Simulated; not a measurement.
One H on a sheet of graphene (2 atoms a cell), at the in-plane lattice given, started with H 1.1 Å from C

Computed with PBE with D3(BJ) dispersion (plane waves to 420 eV, PAW).

Slab: 3 atoms; k 15x15x1, smearing 0.05 eV, dipole-corrected; all atoms relaxed; started from hand-built positions with the sheet already buckled by about 0.3 Å (the C under H raised), so the relaxation energy and host move below leave out most of the buckling, free host atoms shaken by 0.03 Å; spin-polarised (start moments in μB, atoms counted from 1: C2 1), no spin-orbit, no U. At the end it is bonded to C. In D3-corrected PBE it is, or lies within 0.03 eV of, the lowest of the starts that converged.

End structure:

```yaml
crystal:
  lattice:
    - [2.51000, 0.00000, 0.00000]
    - [-1.25500, 2.17372, 0.00000]
    - [0.00000, 0.00000, 18.50000]
  atoms:
    - { symbol: C, position: [0.00968, 0.00655, 0.45034] }
    - { symbol: C, position: [0.34302, 0.67322, 0.43293] }
    - { symbol: H, position: [0.00965, 0.00653, 0.51293] }
```

| Property | Value |
|---|---|
| adsorption energy against ½ H2(g) | 1.60 eV |
| work function of the top face (from the Fermi level, which the smearing places inside a gap of 0.36 eV; so too for the change below) | 3.78 eV |
| change of the work function | -0.61 eV |
| change of the step from the bottom to the top vacuum level, against the clean slab | -1.15 eV |
| energy released by relaxation | 0.019 eV |
| height of the binding atom over the mean of the host atoms within 0.3 Å of the top one | 1.158 Å |
| magnetic moment of the cell | 1.00 μB |
| nearest host atoms of the binding atom | C at 1.16 Å, C at 2.07 Å |
| largest move of a host atom from the start | 0.03 Å |
| cost | roughly 3 core-minutes |

A negative adsorption energy means that the adsorbate is more stable on the surface than in its reference.
